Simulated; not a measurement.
ZnS under load (space group R3m), the program with PBEsol with spin-orbit coupling, rigid bands. Condition of this run: uniaxial stress along [111] of 1 GPa (compression positive) (the target of the relaxation). Band gap 2.05 eV, N_c = 1.87e18 cm⁻³ and N_v = 2.55e19 cm⁻³ at 300 K, direction-averaged conductivity masses of 0.180 mₑ (electrons) and 0.729 mₑ (holes). Take k_BT = 0.02585 eV.

What thermal injection velocity √(2k_BT/πm) limits a ballistic channel?

1.27e7 cm/s for electrons and 6.30e6 cm/s for holes, a ratio of √(m_h/m_e) = 2.01, for dilute carriers and direction-averaged masses. Under this load holes are much lighter along [111] than across it, so their velocity depends on the channel's direction.

Find the intrinsic carrier density and the intrinsic Fermi level.

n_i = √(N_c N_v) exp(−E_g/2k_BT) = 6.91e18 × exp(−39.65) = 4.2e1 cm⁻³. The level lies (k_BT/2) ln(N_v/N_c) = 34 meV from mid-gap (positive towards the conduction band). Each 0.1 eV added to the gap lowers n_i by a factor of 6.9.

Rigid bands with the computed gap, which PBEsol puts far too low for ZnS, so the real n_i is many orders of magnitude smaller; masses take one relaxation time for all states.
